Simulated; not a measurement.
Start from PtS$_{2}$ in the CdI2 type structure (space group P-3m1, No. 164; a = 3.560 Å, c = 4.384 Å; layered).

The values are results of PBEsol-D3(BJ) (plane waves to 420 eV, PAW, without spin-orbit coupling), not measurements. At this level the layers collapse onto each other: c shrank from a starting 5.04 Å to 4.384 Å, and the cell has no band gap. Real PtS$_{2}$ is a semiconductor with a much longer c, so its response to load can differ from the one here.

For the base:

| Item | Value |
|---|---|
| Volume per atom | 16.04 Å³ |
| c/a ratio | 1.232 |

Now apply this change: hydrostatic tension (pressure −1 GPa).

**Question.** How does this affect the volume per atom?

**Answer.** The volume per atom grows by 0.23 Å³, from 16.04 Å³ to 16.27 Å³.

**Question.** What happens to the c/a ratio?

**Answer.** The c/a ratio rises by 0.012 (1.232 → 1.244).

Load acts through the strain it causes; cell and atoms are relaxed under it. No phonon test of stability was made. The final runs are not spin-polarised.

The program is a quantum-chemistry and plane-wave code.
